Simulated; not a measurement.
**Alloy series in Zr**

The reference is Zr in the hcp (Mg type) structure (space group P6_3/mmc, No. 194; a = 3.232 Å, c = 5.174 Å).

The other end (x = 1) is Hf in the hcp (Mg type) structure (space group P6_3/mmc, No. 194): 22.53 Å³/atom, gap zero.

Hf replaces a fraction x of Zr; each row is one arrangement (x, atoms in the cell, starting space group or random), fully relaxed.

Calculations: PBE, no SOC, earlier PAW set.

```json
[
 {"Hf fraction x": "0", "volume per atom (Å³/atom)": "23.395"},
 {"Hf fraction x": "0.375 (Amm2, 8 atoms)", "volume per atom (Å³/atom)": "23.078"},
 {"Hf fraction x": "0.375 (Pmm2, 8 atoms)", "volume per atom (Å³/atom)": "23.075"},
 {"Hf fraction x": "0.625 (Pm, 8 atoms)", "volume per atom (Å³/atom)": "22.860"},
 {"Hf fraction x": "0.667 (C2/m, 6 atoms)", "volume per atom (Å³/atom)": "?"},
 {"Hf fraction x": "1", "volume per atom (Å³/atom)": "22.534"}
]
```

Fit V(x) = (1 − x) V(0) + x V(1) − b x(1 − x) with the ends held (b = 0 is Vegard's rule) to the rows shown and predict the withheld row.

Least squares on the printed values gives b = -0.02 Å³/atom, against 22.821 Å³/atom from the straight line alone (largest residual 0.002 Å³/atom); this predicts 22.824 Å³/atom, and the run gives 22.826 Å³/atom, 0.002 higher.

These are small ordered cells, not random alloys; other orderings at the same x differ. No phonon test of stability was made. All final runs are without spin polarisation.
